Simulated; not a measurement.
Substrate model: monolayer MoS2, 4x4 cell, one far atom fixed; cell 12.7 x 12.7 Å at 60°; in-plane lattice constant set by hand. All values below come from PBE-D3(BJ) (plane waves to 420 eV, PAW). Sampling: 1x1x1 k points. The slab states were run without spin polarisation. No Hubbard U. Results hold for this cell, coverage and mesh. All energies are electronic energies at 0 K, without vibrations. Relaxed states are local minima reached from one prepared geometry each.

One TMG a cell is brought to monolayer MoS2. Relaxed result near the molecule:

```csv
atom,x (Å),y (Å),z (Å)
S(6),4.745,6.392,4.121
S(9),6.330,9.138,4.122
S(15),6.336,3.634,4.120
S(18),7.919,6.384,4.134
S(21),9.513,9.136,4.124
S(27),9.506,3.634,4.122
S(30),11.098,6.390,4.122
Ga(a0),7.860,6.305,7.172
C(a1),6.282,5.118,7.335
H(a2),6.512,4.069,7.114
H(a3),5.933,5.177,8.379
H(a4),5.448,5.441,6.699
C(a5),7.616,8.265,7.338
H(a6),6.601,8.590,7.082
H(a7),7.804,8.535,8.389
H(a8),8.335,8.826,6.727
C(a9),9.676,5.536,7.354
H(a10),9.847,5.349,8.426
H(a11),9.777,4.574,6.836
H(a12),10.464,6.214,7.005
```

What is the adsorption energy against the free TMG and the slab before, and how much of it is dispersion?

-0.60 eV (negative: bound); the D3 term gives -0.65 eV of it. Its closest contact to the surface is H(a4) to S(6) at 2.84 Å.

Here TMG is trimethylgallium.
